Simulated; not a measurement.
# Response to strain in P-6m2 Ti2InB2

Take Ti2InB2 (space group P-6m2, No. 187; a layered ternary boride that has been synthesised) as the base.

```
Ti2InB2
1.0
    3.08206     0.00000     0.00000
   -1.54103     2.66914     0.00000
    0.00000     0.00000     7.93614
Ti In B
2 1 2
Direct
  0.33333   0.66667   0.69304
  0.33333   0.66667   0.30696
  0.00000   0.00000   0.00000
  0.00000   0.00000   0.50000
  0.66667   0.33333   0.50000
```

Cartesian axes are those of the cell as printed.

Strains are applied to the cell and any free atomic positions relax; under biaxial strain the out-of-plane vector relaxes too.

The values are results of DFT with PBE, PAW potentials and a 420 eV plane-wave cutoff, no spin-orbit coupling, not measurements.

Notes on the quantities. pressure: mean of the normal stresses, compression positive.

| case | volume per atom | pressure |
|---|---|---|
| base | 13.06 Å³ | 0.0 GPa |
| biaxial strain −2.73 %, plane normal [001], relaxed out of plane | 12.51 Å³ | 7.9 GPa |
| biaxial strain +1.35 %, plane normal [001], relaxed out of plane | 13.34 Å³ | -3.3 GPa |
| biaxial strain +1.63 %, plane normal [001], relaxed out of plane | 13.39 Å³ | -3.9 GPa |
| tensor shear ε_xz = +2.27 % | 13.05 Å³ | 0.3 GPa |

Without a gap, meshes like the base's 17×17×6 leave anisotropic stresses uncertain by several tenths of a GPa, and small strain energies with them. Stability against distortions was not tested. All final runs are without spin polarisation. An odd electron count without spin: Ti2InB2.
